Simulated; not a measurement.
The parent structure is KCl in the rock salt structure (space group Fm-3m, No. 225; a = 6.243 Å). Axes: x, y, z lie along the cube axes.

The values are results of DFT with PBEsol, PAW potentials and a 420 eV plane-wave cutoff, no SOC, not measurements.

Strains are applied to the cell and any free atomic positions relax; under biaxial strain the out-of-plane vector relaxes too.

One change was made to it. Results:

The energy goes up by 2.3 meV/atom; the volume per atom decreases by 0.62 Å³, from 30.41 Å³ to 29.79 Å³; the band gap rises by 0.03 eV, from 5.10 eV to 5.13 eV.

**Question.** Name the change that was made.
A. biaxial strain −1.25 %, plane normal [111], relaxed out of plane
B. biaxial strain +2.50 %, plane normal [111], relaxed out of plane
C. biaxial strain −2.08 %, plane normal [111], relaxed out of plane
D. biaxial strain −2.50 %, plane normal [111], relaxed out of plane

**Answer.** C, biaxial strain −2.08 %, plane normal [111], relaxed out of plane. For comparison, the volume per atom in the other runs: biaxial strain −2.50 %, plane normal [111], relaxed out of plane gives 29.66 Å³; biaxial strain −1.25 %, plane normal [111], relaxed out of plane gives 30.05 Å³; biaxial strain +2.50 %, plane normal [111], relaxed out of plane gives 31.10 Å³.

No phonon test of stability was made.
